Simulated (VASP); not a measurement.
## BaF2: band gap against strain

BaF2 (fluorite, Fm-3m, 19.634 Å³/atom and stress up to 0.01 GPa in the relaxed cell, cube axes along x, y and z) under an equal strain ε along all three axes. PBEsol in VASP (plane waves, PAW), 600 eV, 8×8×8 Γ-centred mesh, Gaussian smearing 0.05 eV; ions are relaxed, or left where forces stay under 0.02 eV/Å, within the symmetry of each cell. Gaps are the smallest on the run's k-mesh, which can miss an edge that lies off it, without spin-orbit coupling; in all rows the valence edge lies at about 0.7 Å⁻¹ from Γ and the conduction edge at Γ.

Here s stands for strain and Eg for gap.

```
strain (%)  gap (eV)
----------  --------
-1.50           6.86
-1.00           6.80
-0.50           6.74
0.00            6.67
0.50            6.62
1.00            6.55
1.50            6.50
3.00               ?
```

The 7 complete rows are fitted with a straight line, Eg against s. Means: s 0, Eg 6.677. About the means, the sum of products is -0.85000 and the sum of squares of s is 7.0000; the slope is their ratio. Least squares gives Eg = 6.677 - 0.1214·s. Residuals (row less fit): 0.001, 0.002, 0.002, -0.007, 0.004, -0.006, 0.005; standard error 0.005 (degrees of freedom: 5). Over these rows the gap moves by -12.1 ± 0.2 eV per unit strain, or -4.0 eV per unit of ln V.

**Question.** Estimate the missing Eg (s = 3.00); what did the run itself give?

**Answer.** Eg = 6.677 - 0.1214 × 3.0 = 6.313 eV. The calculation gives 6.32 eV, 0.007 eV above the prediction (1.3 % of the range of Eg in the table). The row lies outside the fitted rows, so this is an extrapolation. The scatter of the fitted rows lies at the last printed digit.

Other structures, which can take over under pressure, weren't tried. Rows are the converged runs of the series near zero and its far end, less any whose ions stayed unrelaxed beside relaxed ones; series whose fitted rows scatter by over a few per cent of the range, as at a crossing or softening among them, aren't shown in this form. Most that stay on the fit to the last digits aren't either.
